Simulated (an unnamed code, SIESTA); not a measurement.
An unnamed-code input for a self-consistent single point of C₃N₄ (R3m, 7 atoms in the cell) (DFT, PBEsol, plane waves, PAW files made with PBE):

Unnamed-code input:
```yaml
# C3N4
crystal:
  lattice:
    - [2.421639, 1.398134, 3.612790]
    - [-2.421639, 1.398134, 3.612790]
    - [0.000000, -2.796268, 3.612790]
  atoms:
    - { symbol: C, position_ang: [0.000000, 1.316301, 3.610839] }
    - { symbol: C, position_ang: [-1.139950, -0.658151, 3.610839] }
    - { symbol: C, position_ang: [1.139950, -0.658151, 3.610839] }
    - { symbol: N, position_ang: [1.185586, 0.684498, 3.612573] }
    - { symbol: N, position_ang: [-1.185586, 0.684498, 3.612573] }
    - { symbol: N, position_ang: [0.000000, -1.368997, 3.612573] }
    - { symbol: N, position_ang: [0.000000, 0.000000, 7.214052] }
kpoints:
  mp_grid: { grid: [6, 6, 6] }
hamiltonian:
  xc: pbesol
  pseudopotentials: { paw: { folder: ./paw }, kind: paw }
scf:
  occupations: { method: fermi_dirac, width: 0.01 }
output:
  forces: true
  eigenvalues: true
  stress: true
```

**Question.** Give the SIESTA input for the same structure, mesh, smearing and functional.

**Answer.** This is the input that was run; spellings and numerical settings could be chosen otherwise.

```
# files in the folder: C.psml N.psml (PseudoDojo PBEsol standard)
SystemName  C3N4
SystemLabel siesta

NumberOfAtoms                7
NumberOfSpecies              2
%block ChemicalSpeciesLabel
  1 6 C
  2 7 N
%endblock ChemicalSpeciesLabel
LatticeConstant              1.0 Ang
%block LatticeVectors
     2.421639000    1.398134000    3.612790000
    -2.421639000    1.398134000    3.612790000
     0.000000000   -2.796268000    3.612790000
%endblock LatticeVectors
AtomicCoordinatesFormat      Fractional
%block AtomicCoordinatesAndAtomicSpecies
     0.490065000    0.490065000    0.019330000  1
     0.019330000    0.490065000    0.490065000  1
     0.490065000    0.019330000    0.490065000  1
     0.659700000    0.170120000    0.170120000  2
     0.170120000    0.659700000    0.170120000  2
     0.170120000    0.170120000    0.659700000  2
     0.665603000    0.665603000    0.665603000  2
%endblock AtomicCoordinatesAndAtomicSpecies

XC.functional                GGA
XC.authors                   PBEsol
PAO.BasisSize                TZP
PAO.EnergyShift              0.01 Ry
MeshCutoff                   400 Ry
%block kgrid.MonkhorstPack
    6   0   0  0.0
    0   6   0  0.0
    0   0   6  0.0
%endblock kgrid.MonkhorstPack
OccupationFunction           FD
ElectronicTemperature        0.01 eV

MaxSCFIterations             150
SCF.Mixer.Method             Pulay
SCF.Mixer.Weight             0.2
SCF.Mixer.History            6
SCF.DM.Tolerance             1.0E-04
Diag.ParallelOverK           true
WriteForces                  true
Charge.Mulliken              end
```

Basis settings and potentials, where a program has them, do not carry over. This input uses DFT, GGA PBEsol, numerical atomic orbitals TZP, PseudoDojo PBEsol standard norm-conserving potentials (rewritten from UPF to PSML).

The starting cell comes from a database of computed structures (which also holds hypothetical and non-ambient phases and stackings), without a prior relaxation at this level. Its lattice was rescaled by a random factor within 2.5 % of one.
